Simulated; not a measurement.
Take BaH2 (space group P-3m1, No. 164) as the base.

```xyz
3
Lattice="4.0888 0.0000 0.0000 -2.0444 3.5410 0.0000 0.0000 0.0000 3.5016" Properties=species:S:1:pos:R:3 pbc="T T T"
Ba     0.0000     0.0000     0.0000
H      0.0000     2.3607     1.2345
H      2.0444     1.1803     2.2671
```

Cartesian axes are those of the cell as printed.

Method: plane-wave PAW DFT at the r2SCAN+rVV10 level (unnamed code 500 eV), no spin-orbit coupling.

Base values:

Band gap: 1.15 eV
Electron mass: 0.30, 1.5, 1.5 mₑ

The change: tensile biaxial strain of 0.50 % in the plane normal to [001], as in epitaxy on a mismatched substrate; the out-of-plane cell vector and the atoms relax.

Q: Predict the new band gap.

A: The band gap rises by 0.04 eV, from 1.15 eV to 1.19 eV.

Q: Estimate the effect on the in-plane stress.

A: The mean in-plane stress (compression positive) is -0.4 GPa.

Q: What does the calculation give for the out-of-plane strain after the change?

A: The out-of-plane strain comes out as +0.45 %.

Q: What does the calculation give for the electron mass after the change?

A: The electron mass (principal values) remains 0.30, 1.5, 1.5 mₑ.

Effective masses come from finite differences of ±0.01 Å⁻¹. One number stands for values within 4 % of each other. Each relaxation kept the symmetry of its starting cell; stability was not tested. The base is a generated model structure; BaH2 need not exist in this form.
